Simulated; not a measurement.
Consider ZnInGaO4 (space group R3m, No. 160).

```
CELL_PARAMETERS angstrom
      1.67799     0.96879     8.70467
     -1.67799     0.96879     8.70467
      0.00000    -1.93758     8.70467
ATOMIC_POSITIONS crystal
  In 0.99692 0.99692 0.99692
  Ga 0.21295 0.21295 0.21295
  Zn 0.78119 0.78119 0.78119
  O  0.13648 0.13648 0.13648
  O  0.87897 0.87897 0.87897
  O  0.28877 0.28877 0.28877
  O  0.70472 0.70472 0.70472
```

Cartesian axes are those of the cell as printed.

Calculations: Kohn–Sham DFT with the PBE functional, run with PAW and 420 eV plane waves, scalar-relativistic without spin-orbit coupling, earlier PAW set.

The change: the cell is compressed by 2.15 % along x with no lateral relaxation, atoms relaxed at fixed cell.

### Question
Predict the stress tensor and what it implies for the stiffness.

### Answer
Stress of the strained cell less that of the base (GPa, compression positive):
```
   5.28    0.00    0.00
   0.00    2.83   -0.18
   0.00   -0.18    2.50
```

Then −Δσ_ii/ε with ε = -0.0215 gives secant stiffness values (nonlinear terms included at this strain): C11 ≈ 245 GPa, C12 ≈ 132 GPa and C13 ≈ 116 GPa.

As a check, the harmonic strain energy −½ V₀ Δσ:ε is 4.3 meV/atom; the computed energy rise is 4.2 meV/atom.

Whether these cells are dynamically stable was not tested.
